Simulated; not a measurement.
Rutile OsO2 was calculated with PBEsol (plane waves, PAW).

Run with plane-wave cutoff 520 eV, 12×12×18 k mesh (along the axes of the cell as run), Fermi–Dirac smearing 0.05 eV, no spin polarisation, scalar-relativistic PAW data made under PBE.

Shape and atoms are relaxed at each volume.

Pressure at four volumes; x = ln(V/10.521 Å³). One pressure is withheld.

```
V (Å³/atom)        x  P (GPa)
-----------  -------  -------
10.100       -0.0408    13.49
10.521        0.0000     0.00
10.731        0.0198    -5.70
10.942        0.0392        ?
```

Q: Pass a parabola P(x) through the three rows shown, estimate the bulk modulus and its pressure derivative near zero pressure, and predict the withheld pressure.

A: Slopes between the rows: (0.00 − (13.49))/(0.0000 − (-0.0408)) = -330.64 and (-5.70 − (0.00))/(0.0198 − (0.0000)) = -287.88 GPa. Their difference over the span 0.0606 is c = 42.76/0.0606 = 705.6 GPa, so P(x) = 13.49 + (-330.64)(x − (-0.0408)) + 705.6 (x − (-0.0408))(x − (0.0000)). At the middle row B = −dP/dx = −[-330.64 + 705.6 × 0.0408] = 301.9 GPa, and B′ = dB/dP = 2c/B = 4.7. At x = 0.0392 the parabola gives -10.75 GPa; the run gives -10.79 GPa. The Birch–Murnaghan fit to the energies at all volumes has B0 = 301 GPa and B′ = 4.6.

Note: the run has no spin polarisation, so it can have missed a magnetic state.

Spin–orbit coupling is not included.
